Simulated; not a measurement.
(BP)n/(AlN)m (111) superlattices, zinc blende type

Atoms and period relaxed at a fixed in-plane lattice; gaps on the mesh and listed points. Materials are held in the type named, stable or not.

All values below come from PBE (plane waves to 420 eV, PAW). Spin–orbit coupling is left out; PBE gaps are too small against experiment.

```csv
n/m,in-plane lattice,period (Å),PBE gap (eV)
4/14,AlN,46.63,0.00
5/4,AlN,23.86,0.00
4/5,BP,23.45,0.00
12/6,SiC,47.53,0.00
13/5,SiC,47.63,0.00
```
